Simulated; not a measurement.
**KMgF3: response to strain**

Consider KMgF$_{3}$ in the cubic perovskite structure (space group Pm-3m, No. 221; a = 4.0541 Å). Axes: x, y, z lie along the cube axes.

Strains are applied to the cell and any free atomic positions relax; under biaxial strain the out-of-plane vector relaxes too.

Computed with PBE (plane waves to 420 eV, PAW, no spin-orbit coupling).

Notes on the quantities. pressure: mean of the normal stresses, compression positive.

```tsv
case	pressure	band gap	volume per atom
base	0.1 kbar	6.96 eV	13.33 Å³
biaxial strain +0.50 %, plane normal [111], relaxed out of plane	-4.6 kbar	6.91 eV	13.42 Å³
biaxial strain +1.00 %, plane normal [111], relaxed out of plane	-9.0 kbar	6.85 eV	13.52 Å³
biaxial strain +1.50 %, plane normal [111], relaxed out of plane	-13.2 kbar	6.80 eV	13.61 Å³
biaxial strain +2.00 %, plane normal [111], relaxed out of plane	-17.3 kbar	6.74 eV	13.71 Å³
biaxial strain +2.50 %, plane normal [111], relaxed out of plane	-21.3 kbar	6.69 eV	13.81 Å³
```

No phonon test of stability was made.

The program is a code for electronic structure.
